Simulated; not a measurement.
Base system: CdTe in the wurtzite structure (space group P6_3mc, No. 186; a = 4.5829 Å, c = 7.5160 Å; a cell from a computed database, its experimental status unchecked).

The change: a hydrostatic pressure of 7.5 GPa.

Levels (PAW): PBEsol (420 eV, scalar-relativistic without spin-orbit coupling); PBEsol+SOC (420 eV, noncollinear with spin-orbit coupling).

The geometry is relaxed with PBEsol.

| Item | Value |
|---|---|
| PBEsol lowest conduction level above the VBM at special points | Γ 1.08 eV; L 2.11 eV; A 2.17 eV; M 2.24 eV |
| PBEsol valence-band top at Γ | 0.00, 0.00, -0.15 eV |
| PBEsol pressure | 7.49 GPa |

With PBEsol+SOC at the same geometry, the lowest conduction level above the VBM at special points becomes Γ 0.80 eV; L 1.82 eV; A 1.88 eV; M 1.94 eV (PBEsol: Γ 1.08 eV; L 2.11 eV; A 2.17 eV; M 2.24 eV); the valence-band top at Γ (three highest Kramers pairs, from the VBM) changes from 0.00, 0.00, -0.15 eV to 0.00, -0.10, -0.95 eV; the pressure is nearly the same (7.49 GPa against 7.47 GPa).

Single points use the geometry relaxed with PBEsol. The spin-orbit shifts are approximate. Spin-orbit coupling, missing from the scalar runs, can matter with Te. The levels and masses belong to the bands next to the band gap. Load acts through the strain it causes; cell and atoms are relaxed under it. No phonon test of stability was made. Competing high-pressure phases were not computed. The base started in Cmc2_1 and relaxed to P6_3mc at this level. This is not the structure that CdTe has at room temperature and ambient pressure.
